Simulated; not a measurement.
Start of a relaxation of Pb(S,Se,Te) alloy cell Pb16S7Se3Te6 (rock salt start), prepared with a machine-learned potential:

```
CELL_PARAMETERS angstrom
     -6.26463     6.25838     6.26134
      6.26402    -6.26123     6.26359
      6.26545     6.26205    -6.26420
ATOMIC_POSITIONS crystal
  Pb 0.99555 0.24553 0.74993
  Pb 0.99307 0.49311 0.51811
  Pb 0.99050 0.75021 0.24028
  Pb 0.24259 0.01992 0.75172
  Pb 0.99275 0.99750 0.97744
  Pb 0.25144 0.24443 0.52388
  Pb 0.25154 0.49981 0.22214
  Pb 0.51481 0.75522 0.76016
  Pb 0.24262 0.72814 0.99762
  Pb 0.52659 0.01414 0.51214
  Pb 0.49959 0.24940 0.24969
  Pb 0.75739 0.48970 0.75790
  Pb 0.48712 0.49496 0.99153
  Pb 0.75779 0.77707 0.50782
  Pb 0.74842 0.99123 0.26874
  Pb 0.74850 0.24985 0.97167
  S  0.50181 0.74992 0.25020
  Te 0.49933 0.99897 0.99914
  S  0.50208 0.25228 0.75173
  Te 0.74697 0.50267 0.24678
  Te 0.50504 0.50291 0.50352
  Se 0.74790 0.74554 0.99891
  S  0.75574 0.00633 0.74751
  Te 0.99791 0.24682 0.24676
  S  0.75442 0.24740 0.50919
  S  0.99802 0.49326 0.99120
  Se 0.99761 0.75013 0.75062
  Te 0.25043 0.99782 0.25043
  S  0.99824 0.00522 0.50688
  S  0.24418 0.25135 0.99132
  Se 0.24657 0.49378 0.75479
  Te 0.25346 0.75539 0.50025
```

These are PBE (plane waves to 420 eV, PAW) values and carry that method's errors. Scalar-relativistic, without spin–orbit coupling. Its k-point mesh 3×3×3, Fermi–Dirac width 0.01 eV.

Held fixed: nothing of the cell; free forces relaxed under 0.03 eV/Å.

Task: What does it relax into, and how much energy is released?

Result: The energy falls by 0.321 eV, and the end has space group P1.

```
CELL_PARAMETERS angstrom
     -6.32911     6.26060     6.28481
      6.29181    -6.30214     6.28901
      6.36041     6.33345    -6.32632
ATOMIC_POSITIONS crystal
  Pb 0.99502 0.24426 0.73512
  Pb 0.99625 0.49420 0.51040
  Pb 0.99120 0.72887 0.22125
  Pb 0.24876 0.02273 0.74994
  Pb 0.99877 0.00341 0.98177
  Pb 0.24808 0.24561 0.51444
  Pb 0.25020 0.50671 0.23253
  Pb 0.51807 0.76317 0.75290
  Pb 0.23685 0.73421 0.98810
  Pb 0.52160 0.00069 0.49757
  Pb 0.47333 0.24804 0.22324
  Pb 0.75984 0.50410 0.75709
  Pb 0.49889 0.49317 0.98021
  Pb 0.75103 0.76964 0.49944
  Pb 0.75260 0.00431 0.27256
  Pb 0.74824 0.24788 0.97820
  S  0.51414 0.76676 0.27732
  Te 0.50196 0.99862 0.00571
  S  0.48929 0.25457 0.76394
  Te 0.74932 0.50149 0.25487
  Te 0.50024 0.49824 0.50218
  Se 0.74726 0.73514 0.99177
  S  0.75146 0.00061 0.75628
  Te 0.00071 0.25038 0.24808
  S  0.76311 0.23727 0.50612
  S  0.99920 0.50194 0.00681
  Se 0.99968 0.74075 0.75890
  Te 0.25262 0.99995 0.25618
  S  0.00249 0.01433 0.52063
  S  0.24361 0.24303 0.99984
  Se 0.24667 0.49618 0.75328
  Te 0.24950 0.74973 0.50331
```
